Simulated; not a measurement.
A periodic model of amorphous Mo₃₀N₁₅:

```
CELL_PARAMETERS angstrom
      8.43019     0.05759    -0.13026
      0.05759     8.33674     0.00149
     -0.13026     0.00149     8.15379
ATOMIC_POSITIONS crystal
  Mo 0.50565 0.44125 0.33587
  Mo 0.75428 0.13071 0.31755
  Mo 0.90526 0.79827 0.34679
  Mo 0.48268 0.08985 0.79327
  Mo 0.71988 0.60188 0.14720
  Mo 0.95844 0.36247 0.09550
  Mo 0.43309 0.98652 0.08950
  Mo 0.56997 0.82959 0.30883
  Mo 0.46235 0.11997 0.41363
  Mo 0.36204 0.67015 0.01721
  Mo 0.02236 0.69549 0.03620
  Mo 0.15027 0.95388 0.87909
  Mo 0.32180 0.31375 0.02779
  Mo 0.63709 0.30853 0.62461
  Mo 0.78686 0.95206 0.02664
  Mo 0.20250 0.33255 0.35162
  Mo 0.37189 0.56180 0.68330
  Mo 0.06602 0.03772 0.18355
  Mo 0.68591 0.63893 0.53043
  Mo 0.22022 0.65492 0.32557
  Mo 0.90460 0.41901 0.46824
  Mo 0.58632 0.77855 0.83946
  Mo 0.02387 0.68909 0.66447
  Mo 0.63110 0.27391 0.02631
  Mo 0.88240 0.17579 0.82542
  Mo 0.74075 0.96060 0.60671
  Mo 0.04316 0.04368 0.53720
  Mo 0.36329 0.87255 0.57141
  Mo 0.82843 0.50014 0.82107
  Mo 0.18103 0.31084 0.70858
  N  0.12571 0.82261 0.47739
  N  0.21350 0.83677 0.12244
  N  0.60170 0.53620 0.74307
  N  0.25220 0.06837 0.68730
  N  0.50101 0.47582 0.08445
  N  0.16567 0.49343 0.12988
  N  0.29448 0.14335 0.21528
  N  0.13000 0.49275 0.54023
  N  0.79607 0.71705 0.94759
  N  0.75846 0.37683 0.24269
  N  0.38654 0.33260 0.54453
  N  0.44156 0.65769 0.45259
  N  0.21713 0.70379 0.82070
  N  0.98860 0.20229 0.35649
  N  0.10028 0.20844 0.93594
```

Level of theory: PBE, scalar-relativistic without spin-orbit coupling (plane waves to 420 eV, PAW). Neutral PBE cell, which sets pressure and energy (the geometry was relaxed on one k-point): sampling: a 2×2×2 Γ-centred mesh; Fermi-Dirac width 0.1 eV; no spin polarisation, though the count of electrons is odd. The usual formal charges leave 135 electrons over, so the level spacing at the Fermi energy parts defect or band states and needn't be the band gap.

Preparation: random packing, a CHGNet melt and quench, and a DFT relaxation. N atoms were pushed apart under 1.9 Å during the dynamics, to hinder bonds among them. The hot cell started wider than the set density and was brought back towards it in steps. It is the lowest in DFT energy of 2 quenches. It is a model cell: composition and starting density were chosen by hand, and all elements were melted together. No dispersion term was used. Its density started from a set value of 9.69 and ended at 8.95 g/cm³. Cooling (nominally 450 K/ps over its main leg) ran many orders faster than in experiment, which tends to leave more defects and strain. One small periodic cell is one sample of the glass; other quenches scatter about these values. Volume and shape were free in the relaxation.

Task: Give the pressure, the energy against reference phases and the spacing of the highest filled and lowest empty levels.

Result: 
The pressure on a 2×2×2 Γ-centred mesh comes out as 0.26 GPa and the largest force and stress component on that mesh (the relaxation ran on one k-point at (1/4, 1/4, 1/4)) comes out as 0.58 eV/Å and 0.5 GPa. The energy relative to Mo2N (I4_1/amd) (lowest mix at this level among the phases computed, not always the ambient ones) is 25.7 kJ/mol of atoms. The level spacing at the Fermi energy on a 2×2×2 Γ-centred mesh (PBE) is within the smearing (under twice its width).

Cut-offs for bonds: Mo-Mo 3.04 Å, Mo-N 2.62 Å, N-N 1.70 Å. Two cations that share two anions don't count as bonded, nor two that share one unless they lie closer than Mo-Mo 2.95 Å.
